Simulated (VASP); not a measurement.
## KBr: band gap against strain

KBr (rock salt, Fm-3m, 37.617 Å³/atom and stress up to 0.05 GPa in the relaxed cell, cube axes along x, y and z) under an equal strain ε along x and y, with z held. PBE in VASP (plane waves, PAW), 480 eV, 8×8×8 Γ-centred mesh, Gaussian smearing 0.05 eV; ions are relaxed, or left where forces stay under 0.02 eV/Å, within the symmetry of each cell. Gaps are the smallest on the run's k-mesh, which can miss an edge that lies off it, without spin-orbit coupling; in all rows the valence edge lies at Γ and the conduction edge at Γ.

Here s stands for strain and Eg for gap.

| strain (%) | gap (eV) |
|---|---|
| -3.00 | ? |
| -1.50 | 4.390 |
| -1.00 | 4.365 |
| -0.50 | 4.339 |
| 0.00 | 4.314 |

Fit Eg of the 4 rows that show it with a straight line. Means: s -0.75000, Eg 4.3520. About the means, the sum of products is -0.063500 and the sum of squares of s is 1.2500; the slope is their ratio. Least squares gives Eg = 4.3139 - 0.05080·s. Residuals (row less fit): -0.0001, 0.0003, -0.0003, 0.0001; standard error 0.0003 (degrees of freedom: 2). Over these rows the gap moves by -5.08 ± 0.03 eV per unit strain.

Task: Predict the withheld Eg at s = -3.00 from the fit, and compare with the calculation.

Result: Eg = 4.3139 - 0.05080 × (-3.0) = 4.4663 eV. The calculation gives 4.467 eV, 0.0007 eV above the prediction (0.5 % of the range of Eg in the table). The row lies outside the fitted rows, so this is an extrapolation. The scatter of the fitted rows lies at the last printed digit.

Spin-orbit coupling is left out, which can shift this property for KBr. Rows are the converged runs of the series near zero and its far end, less any whose ions stayed unrelaxed beside relaxed ones; series whose fitted rows scatter by over a few per cent of the range, as at a crossing or softening among them, aren't shown in this form. Most that stay on the fit to the last digits aren't either.
